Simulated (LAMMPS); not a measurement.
LAMMPS 22 Jul 2025, classical MD, Tersoff (Ge.tersoff): Ge, 10648 atoms.

| Quantity | Result |
|---|---|
| task | MD, nve |
| potential | Tersoff, Ge.tersoff |
| copies of the repeat unit | 11×11×11 |
| shape (slab and sphere leave vacuum in the box) | bulk |
| steps | 2000 |
| timestep | 1 fs |
| thermo | 50 |
| newton | on (default) |
| atom_modify sort (bins of 2 Å where set) | 1000 (default) |
| comm_style | brick (default) |
| box | 62.2 × 62.2 × 62.2 Å |
| start | generated diamond lattice, warmed in an untimed run |

All runs start from one configuration, warmed at this fixed volume for 1000 steps under a thermostat at 600 K. The run at a skin of 2 Å has a mean temperature of 599 K and a mean pressure of -3.0 GPa.

Each setting ran once; only counts and results are compared.

With neigh_modify every 1 delay 0 check yes, skins of 0.1, 0.3, 0.5, 1, 1.5, 2, 3 Å were run. Further schedules:
- skin 0.3 Å, every 100 delay 0 check no
- skin 1 Å, every 20 delay 0 check no
- skin 1 Å, every 10 delay 0 check yes
- skin 1 Å, every 100 delay 0 check no
- skin 0.3 Å, every 10 delay 0 check yes
- skin 0.3 Å, every 1 delay 10 check yes
- skin 2 Å, every 10 delay 0 check yes

A schedule rebuilds too seldom if it shows a dangerous build, rebuilds less often than the check at every step does at that skin, or fails.

Q: How often does the distance check rebuild the lists at each skin, and which schedules rebuild too seldom?

A: With the check at every step the rebuilds are 440 at 0.1 Å, 157 at 0.3 Å, 93 at 0.5 Å, 40 at 1 Å, 0 at 1.5 Å, 0 at 2 Å, 0 at 3 Å. Too seldom: skin 0.3 Å, every 100 delay 0 check no; skin 1 Å, every 10 delay 0 check yes (narrowly, 37 against 40); skin 1 Å, every 100 delay 0 check no; skin 0.3 Å, every 10 delay 0 check yes.

```tsv
setting	rebuilds	dangerous builds	list entries an atom	change of the total energy (meV/atom)
skin 0.1 Å, every 1 delay 0 check yes	440	—	4.00	under 0.001
skin 0.3 Å, every 1 delay 0 check yes	157	—	4.00	under 0.001
skin 0.5 Å, every 1 delay 0 check yes	93	—	4.00	under 0.001
skin 1 Å, every 1 delay 0 check yes	40	—	13.8	under 0.001
skin 1.5 Å, every 1 delay 0 check yes	0	—	18.5	under 0.001
skin 2 Å, every 1 delay 0 check yes	0	—	28.0	under 0.001
skin 3 Å, every 1 delay 0 check yes	0	—	37.3	under 0.001
skin 0.3 Å, every 100 delay 0 check no	20	not counted	4.00	under 0.001
skin 1 Å, every 20 delay 0 check no	100	not counted	13.8	under 0.001
skin 1 Å, every 10 delay 0 check yes	37	0	13.8	under 0.001
skin 1 Å, every 100 delay 0 check no	20	not counted	13.8	under 0.001
skin 0.3 Å, every 10 delay 0 check yes	100	0	4.00	under 0.001
skin 0.3 Å, every 1 delay 10 check yes	157	0	4.00	under 0.001
skin 2 Å, every 10 delay 0 check yes	0	0	28.0	under 0.001
```

Where the energy changes as in the checked runs, the late rebuilds cost nothing that shows in this run. List entries are as LAMMPS prints them (Ave neighs/atom).
